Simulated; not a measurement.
```yaml
crystal:
  lattice:
    - [2.66752, 0.00000, 0.00000]
    - [-1.33376, 2.31014, 0.00000]
    - [0.00000, 0.00000, 33.75000]
  atoms:
    - { symbol: Ru, position: [0.33333, 0.66667, 0.26486] }
    - { symbol: Ru, position: [0.66667, 0.33333, 0.32724] }
    - { symbol: Ru, position: [0.33333, 0.66667, 0.39064] }
    - { symbol: Ru, position: [0.66667, 0.33333, 0.45249] }
    - { symbol: Pt, position: [0.66667, 0.33333, 0.52790] }
    - { symbol: Pt, position: [0.00000, 0.00000, 0.59997] }
    - { symbol: Pt, position: [0.33333, 0.66667, 0.67081] }
    - { symbol: Pt, position: [0.66667, 0.33333, 0.74226] }
```

The numbers are results of PBE+D3(BJ) (plane waves to 420 eV, PAW), not measurements. Scalar-relativistic, without spin–orbit coupling; the runs are not spin-polarised. Its k-point mesh 18×18×1, Fermi–Dirac width 0.05 eV. A dipole correction is on.

Task: Name the layers and their stacking, and give its binding.

Result: Pt-slab (1×1) on Ru-slab (1×1), started at parallel, shifted by (2/3,1/3) (facing Pt atop Ru, held by symmetry; layers strained to one cell); the local minimum reached from a spacing of 2.5 Å, and another start can end elsewhere.
```
Quantity                                                                        Value
-------------------------------------------------------------------  ----------------
step of the vacuum level across the stack (top less bottom)                  +0.81 eV
in-plane strain of Pt-slab against the same thin slab relaxed alone            -1.5 %
interaction energy of the frozen layers                                 -295.6 meV/Å²
interaction energy without the D3 term at this geometry                 -191.4 meV/Å²
work functions of the lower and upper faces                          5.04 and 5.85 eV
```
